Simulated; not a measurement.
Antifluorite Na₂Te was calculated with r²SCAN+rVV10 (plane waves, PAW).

Numerical settings: plane-wave cutoff 500 eV, 10×10×10 k mesh, Fermi–Dirac smearing 0.05 eV, scalar-relativistic PAW data made under PBE.

Computed at the level's own relaxed cell.

Question: Give the computed equilibrium volume per atom, lattice constant a and band gap.

Answer: 
- equilibrium volume per atom: 31.60 Å³/atom
- lattice constant a: 7.238 Å
- band gap: 2.64 eV (on the SCF k mesh)

Spin–orbit coupling is not included; with these elements it can move the gap by several tenths of an eV or more.

Computed values are for the static lattice.
